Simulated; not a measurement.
System: L1₀ (CuAu-type) FePd. Method: rVV10 (PAW).

Run with plane-wave cutoff 520 eV, 20×20×16 k mesh (along the axes of the cell as run), Fermi–Dirac smearing 0.05 eV, spin-polarised with parallel moments, scalar-relativistic PAW data made under PBE.

The volume scan:

```tsv
V (Å³/atom)	E − E_lowest (meV/atom)
13.523	12.67
13.805	3.03
14.087	0.00
14.368	2.79
14.650	10.72
```

Task: What bulk modulus B0 and pressure derivative B′ does a third-order Birch–Murnaghan fit give?

Result: V0 = 14.087 Å³/atom, B0 = 165 GPa, B′ = 5.3 (fit to the energies at full precision).

Shape and atoms are relaxed at each volume.

Note: the bulk modulus comes from volumes at which shape and atoms were relaxed.

The result took roughly 15 core-minutes.

The program is a first-principles code.
